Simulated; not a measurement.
Consider a (110) superlattice of 7 layers of Ge and 7 of BeTe (Ge in the diamond type, BeTe in the zinc blende type), in-plane lattice that of Ge; the cell holds Ge14Be7Te7; the substrate's cell, relaxed on its own mesh, departs from cubic by 0.3 %. Offsets are the edge of BeTe less that of Ge.

Levels used, each named beside its values: PBE (plane waves to 420 eV, PAW); HSE06 (plane waves to 420 eV, PAW); HSE06 with spin-orbit coupling (plane waves to 420 eV, PAW). Geometries and values that name no level are of the first. Values not marked SOC have no spin–orbit coupling. Its k-point mesh 8×6×1, Fermi–Dirac width 0.01 eV. HSE06 ran on meshes of its own (4×3×1, 5×4×5, 4×3×4); its edges and gaps are taken over the mesh and over extra points off it, mostly where PBE has its edges.

Predict its period, gap and band alignment.


| Property | Result |
|---|---|
| period | 28.22 Å |
| in-plane lattice vector | 4.078 Å |
| strain of bulk BeTe held on this lattice, in plane and along the normal | +1.82 and +1.53 %, then -0.66 % |
| PBE gap of the superlattice over the mesh and listed points off it | 0.32 eV |
| HSE06 gap of the superlattice over the mesh and listed points off it | 0.92 eV |
| HSE06+SOC gap of the superlattice over the mesh and listed points off it | 0.87 eV |
| valence offset with the HSE06 line-up | -1.10 eV |
| conduction offset with the HSE06 line-up | +1.27 eV |
| valence offset (HSE06+SOC) | -0.94 eV |
| conduction offset (HSE06+SOC) | +1.24 eV |
| alignment (HSE06+SOC) | type I (straddling) |
